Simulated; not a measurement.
Cell and atoms of amorphous silicon oxynitride (Si24O45N2):

```yaml
crystal:
  lattice:
    - [10.06196, 0.06111, -0.05007]
    - [0.06111, 10.39959, -0.27031]
    - [-0.05007, -0.27031, 10.25088]
  atoms:
    - { symbol: Si, position: [0.69672, 0.32538, 0.94356] }
    - { symbol: Si, position: [0.17917, 0.56258, 0.82840] }
    - { symbol: Si, position: [0.04831, 0.66528, 0.60248] }
    - { symbol: Si, position: [0.38214, 0.22935, 0.53292] }
    - { symbol: Si, position: [0.66227, 0.92549, 0.69402] }
    - { symbol: Si, position: [0.94238, 0.46387, 0.94459] }
    - { symbol: Si, position: [0.14787, 0.75905, 0.31763] }
    - { symbol: Si, position: [0.09619, 0.03671, 0.71027] }
    - { symbol: Si, position: [0.90630, 0.14485, 0.52525] }
    - { symbol: Si, position: [0.52118, 0.42912, 0.17002] }
    - { symbol: Si, position: [0.72976, 0.88176, 0.20048] }
    - { symbol: Si, position: [0.16422, 0.28648, 0.87775] }
    - { symbol: Si, position: [0.52776, 0.16527, 0.77811] }
    - { symbol: Si, position: [0.89499, 0.41773, 0.50531] }
    - { symbol: Si, position: [0.30576, 0.94542, 0.48819] }
    - { symbol: Si, position: [0.91843, 0.70519, 0.10283] }
    - { symbol: Si, position: [0.53916, 0.75200, 0.57711] }
    - { symbol: Si, position: [0.58124, 0.46712, 0.46930] }
    - { symbol: Si, position: [0.26589, 0.30221, 0.13589] }
    - { symbol: Si, position: [0.11455, 0.26665, 0.38691] }
    - { symbol: Si, position: [0.93974, 0.85173, 0.83093] }
    - { symbol: Si, position: [0.29121, 0.58405, 0.10206] }
    - { symbol: Si, position: [0.72092, 0.95130, 0.41949] }
    - { symbol: Si, position: [0.70095, 0.04500, 0.94749] }
    - { symbol: O, position: [0.55380, 0.48681, 0.31279] }
    - { symbol: O, position: [0.60607, 0.92164, 0.29969] }
    - { symbol: O, position: [0.38066, 0.08213, 0.46118] }
    - { symbol: O, position: [0.21098, 0.45030, 0.12268] }
    - { symbol: O, position: [0.02544, 0.75983, 0.21032] }
    - { symbol: O, position: [0.76222, 0.09939, 0.46577] }
    - { symbol: O, position: [0.84313, 0.91292, 0.31518] }
    - { symbol: O, position: [0.26238, 0.67737, 0.23240] }
    - { symbol: O, position: [0.79518, 0.43063, 0.88842] }
    - { symbol: O, position: [0.02437, 0.32872, 0.95049] }
    - { symbol: O, position: [0.24367, 0.63848, 0.95936] }
    - { symbol: O, position: [0.05723, 0.95736, 0.83993] }
    - { symbol: O, position: [0.72570, 0.97520, 0.07874] }
    - { symbol: O, position: [0.54384, 0.06673, 0.90576] }
    - { symbol: O, position: [0.94848, 0.54486, 0.58575] }
    - { symbol: O, position: [0.77381, 0.18287, 0.95033] }
    - { symbol: O, position: [0.25681, 0.22597, 0.99172] }
    - { symbol: O, position: [0.41045, 0.83009, 0.51400] }
    - { symbol: O, position: [0.20935, 0.96777, 0.61867] }
    - { symbol: O, position: [0.63221, 0.08050, 0.68499] }
    - { symbol: O, position: [0.93583, 0.78021, 0.96543] }
    - { symbol: O, position: [0.23567, 0.29152, 0.49506] }
    - { symbol: O, position: [0.23378, 0.41315, 0.81800] }
    - { symbol: O, position: [0.13867, 0.17961, 0.76129] }
    - { symbol: O, position: [0.74291, 0.43090, 0.46072] }
    - { symbol: O, position: [0.21239, 0.89882, 0.36145] }
    - { symbol: O, position: [0.17572, 0.23581, 0.24242] }
    - { symbol: O, position: [0.02673, 0.14074, 0.41871] }
    - { symbol: O, position: [0.39732, 0.19526, 0.69127] }
    - { symbol: O, position: [0.55060, 0.82274, 0.73391] }
    - { symbol: O, position: [0.65007, 0.37431, 0.08827] }
    - { symbol: O, position: [0.95214, 0.04416, 0.63430] }
    - { symbol: O, position: [0.49983, 0.32878, 0.50121] }
    - { symbol: O, position: [0.01808, 0.55361, 0.84622] }
    - { symbol: O, position: [0.93227, 0.54972, 0.08226] }
    - { symbol: O, position: [0.77929, 0.93508, 0.82636] }
    - { symbol: O, position: [0.09505, 0.70396, 0.45699] }
    - { symbol: O, position: [0.95558, 0.77217, 0.69159] }
    - { symbol: O, position: [0.42138, 0.30578, 0.17910] }
    - { symbol: O, position: [0.18392, 0.63719, 0.69147] }
    - { symbol: O, position: [0.44859, 0.54495, 0.09052] }
    - { symbol: O, position: [0.57615, 0.30515, 0.83751] }
    - { symbol: O, position: [0.00748, 0.38763, 0.38956] }
    - { symbol: O, position: [0.89921, 0.28978, 0.59456] }
    - { symbol: O, position: [0.76285, 0.73622, 0.14326] }
    - { symbol: N, position: [0.54488, 0.59658, 0.56113] }
    - { symbol: N, position: [0.68692, 0.85636, 0.54366] }
```

Methods: PBE, scalar-relativistic without spin-orbit coupling; r2SCAN, scalar-relativistic without spin-orbit coupling; HSE06, scalar-relativistic without spin-orbit coupling. Neutral PBE cell, which sets geometry, pressure and energy: sampling: a 2×2×2 Γ-centred mesh; Fermi-Dirac width 0.02 eV; no spin polarisation. Exact exchange is cut at the faces of this 10 Å cell, which leaves hybrid gaps a finite-size error.

The cell was made by melting and quenching with the CHGNet potential and then relaxed with DFT. O and N atoms were pushed apart during the dynamics, to hinder bonds among them. The hot cell started wider than the set density and was brought back towards it in steps. It is the lowest in DFT energy of 2 quenches. It is a model cell: composition and starting density were chosen by hand, and all elements were melted together. No dispersion term was used. Cooling ran many orders faster than in experiment, which tends to leave more defects and strain. A cell of this size samples the disorder only roughly. The volume was held where the preparation left it and the shape relaxed.

Problem. Give the pressure and the spacing of the highest filled and lowest empty levels.

Solution. 
| Quantity | Value |
|---|---|
| Pressure on a 2×2×2 Γ-centred mesh | 0.2 kbar |
| Largest force and stress component on that mesh (the relaxation ran on the zone centre alone) | 0.03 eV/Å and 0.1 GPa |
| Level gap on a 2×2×2 Γ-centred mesh (PBE) | 2.96 eV |
| Level gap at the zone centre (PBE) | 2.96 eV |
| Level gap at the zone centre (r2SCAN) | 3.52 eV |
| Level gap at the zone centre (HSE06) | 4.42 eV |
| Distance between the nearest levels spread over more than a fifth of the atoms or a third of the atoms of their main element (six at least) (PBE, zone centre) | 5.23 eV |

Problem. At PBE and the zone centre, how localised are the states just below and above the Fermi level (participation number: the atoms over which a state spreads)?

Solution. The highest filled state is spread over 1.8 atoms' worth, largest on N70, with weights by element (charge in smoothed Voronoi cells) N 0.75, O 0.13, Si 0.12. The lowest empty state is spread over 41.9 atoms' worth, largest on O60, with weights by element (charge in smoothed Voronoi cells) O 0.63, Si 0.34, N 0.02.

At PBE the levels at the filled edge of the gap are localised (band-tail or defect states), and the nearest spread-out levels lie 5.2 eV apart at the zone centre.

Neighbours within Si-Si 2.60 Å, Si-O 1.98 Å, Si-N 2.18 Å, O-O 1.58 Å, O-N 1.64 Å, N-N 1.70 Å count as bonded. Two cations that share two anions don't count as bonded, nor two that share one unless they lie closer than Si-Si 2.38 Å.

Added carriers, by PBE, scalar-relativistic without spin-orbit coupling on the zone centre alone. Charged cells keep the cell fixed and stand in a uniform background, with no image correction, at a width of 0.01 eV; where the count is odd the moment is locked at 1 μB, unless the neutral cell bore moments. Each starts from the undistorted neutral geometry alone. PBE's self-interaction favours spread-out carriers, so it can miss traps that a hybrid finds.

Problem. What happens at PBE when the cell takes an extra electron and the atoms relax?

Solution. Relaxation lowers the charged cell by 1.15 eV. The largest moves are O38 0.63 Å, O37 0.57 Å, O60 0.53 Å, Si24 0.50 Å. The level that holds the added charge spreads over 4.4 atoms' worth, most on Si24 (weight 0.43): a localised (trapped) carrier, which neighbours of that atom can share. Bonds broken: Si24-O60. Made neutral again at that geometry, the cell lies +1.87 eV from the neutral start (a closed shell was imposed there, with levels 0.11 eV apart, so this is an upper bound).

Problem. What happens at PBE when the cell takes a hole and the atoms relax?

Solution. Relaxation lowers the charged cell by 0.68 eV. The largest moves are O49 0.13 Å, Si17 0.13 Å, Si18 0.11 Å, N70 0.09 Å. The level that was emptied spreads over 1.8 atoms' worth, most on N70 (weight 0.74): a localised (trapped) carrier, which neighbours of that atom can share. No bond crosses its cut-off with a change of over 0.15 Å. Made neutral again at that geometry, the cell lies +0.82 eV from the neutral start.

A PBE run started with 1 μB on atoms that lack a bond or may hold spare charge lost its moments; other starts weren't tried.
